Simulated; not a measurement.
Start of a relaxation of (ZnS)7/(ZnSe)7 zinc blende (110) superlattice on ZnSe:

```yaml
crystal:
  lattice:
    - [4.05397, 0.00000, 0.00000]
    - [0.00000, 5.73216, 0.00000]
    - [0.00000, 0.00000, 27.15911]
  atoms:
    - { symbol: Zn, position: [0.00000, 0.00000, 0.00000] }
    - { symbol: S, position: [0.50000, 0.25000, 0.00000] }
    - { symbol: Zn, position: [0.50000, 0.50000, 0.06822] }
    - { symbol: S, position: [0.00000, 0.75000, 0.06822] }
    - { symbol: Zn, position: [0.00000, 0.00000, 0.13645] }
    - { symbol: S, position: [0.50000, 0.25000, 0.13645] }
    - { symbol: Zn, position: [0.50000, 0.50000, 0.20467] }
    - { symbol: S, position: [0.00000, 0.75000, 0.20467] }
    - { symbol: Zn, position: [0.00000, 0.00000, 0.27289] }
    - { symbol: S, position: [0.50000, 0.25000, 0.27289] }
    - { symbol: Zn, position: [0.50000, 0.50000, 0.34112] }
    - { symbol: S, position: [0.00000, 0.75000, 0.34112] }
    - { symbol: Zn, position: [0.00000, 0.00000, 0.40934] }
    - { symbol: S, position: [0.50000, 0.25000, 0.40934] }
    - { symbol: Zn, position: [0.50000, 0.50000, 0.48077] }
    - { symbol: Se, position: [0.00000, 0.75000, 0.48077] }
    - { symbol: Zn, position: [0.00000, 0.00000, 0.55540] }
    - { symbol: Se, position: [0.50000, 0.25000, 0.55540] }
    - { symbol: Zn, position: [0.50000, 0.50000, 0.63004] }
    - { symbol: Se, position: [0.00000, 0.75000, 0.63004] }
    - { symbol: Zn, position: [0.00000, 0.00000, 0.70467] }
    - { symbol: Se, position: [0.50000, 0.25000, 0.70467] }
    - { symbol: Zn, position: [0.50000, 0.50000, 0.77930] }
    - { symbol: Se, position: [0.00000, 0.75000, 0.77930] }
    - { symbol: Zn, position: [0.00000, 0.00000, 0.85394] }
    - { symbol: Se, position: [0.50000, 0.25000, 0.85394] }
    - { symbol: Zn, position: [0.50000, 0.50000, 0.92857] }
    - { symbol: Se, position: [0.00000, 0.75000, 0.92857] }
```

Calculation: PBE (plane waves to 420 eV, PAW). Spin–orbit coupling is left out. Its k-point mesh 6×4×1, Fermi–Dirac width 0.01 eV.

Held fixed: cell quantities a, b, angles; free forces relaxed under 0.02 eV/Å.

Question: What does it relax into, and how much energy is released?

Answer: The energy falls by 0.117 eV, and the end has space group Pmm2, which the start had and the run cannot lower.

```yaml
crystal:
  lattice:
    - [4.05397, 0.00000, 0.00000]
    - [0.00000, 5.73216, 0.00000]
    - [0.00000, 0.00000, 27.24580]
  atoms:
    - { symbol: Zn, position: [0.00000, 0.01233, 0.00006] }
    - { symbol: S, position: [0.50000, 0.24760, 0.99934] }
    - { symbol: Zn, position: [0.50000, 0.51039, 0.06747] }
    - { symbol: S, position: [0.00000, 0.74969, 0.06788] }
    - { symbol: Zn, position: [0.00000, 0.00945, 0.13630] }
    - { symbol: S, position: [0.50000, 0.24972, 0.13602] }
    - { symbol: Zn, position: [0.50000, 0.50871, 0.20467] }
    - { symbol: S, position: [0.00000, 0.74939, 0.20467] }
    - { symbol: Zn, position: [0.00000, 0.00945, 0.27304] }
    - { symbol: S, position: [0.50000, 0.24972, 0.27333] }
    - { symbol: Zn, position: [0.50000, 0.51039, 0.34187] }
    - { symbol: S, position: [0.00000, 0.74969, 0.34146] }
    - { symbol: Zn, position: [0.00000, 0.01233, 0.40928] }
    - { symbol: S, position: [0.50000, 0.24760, 0.41000] }
    - { symbol: Zn, position: [0.50000, 0.49239, 0.48032] }
    - { symbol: Se, position: [0.00000, 0.74671, 0.48158] }
    - { symbol: Zn, position: [0.00000, 0.99499, 0.55617] }
    - { symbol: Se, position: [0.50000, 0.24606, 0.55558] }
    - { symbol: Zn, position: [0.50000, 0.49540, 0.63012] }
    - { symbol: Se, position: [0.00000, 0.74536, 0.63042] }
    - { symbol: Zn, position: [0.00000, 0.99590, 0.70467] }
    - { symbol: Se, position: [0.50000, 0.24584, 0.70467] }
    - { symbol: Zn, position: [0.50000, 0.49540, 0.77922] }
    - { symbol: Se, position: [0.00000, 0.74536, 0.77892] }
    - { symbol: Zn, position: [0.00000, 0.99499, 0.85318] }
    - { symbol: Se, position: [0.50000, 0.24606, 0.85376] }
    - { symbol: Zn, position: [0.50000, 0.49239, 0.92902] }
    - { symbol: Se, position: [0.00000, 0.74671, 0.92776] }
```
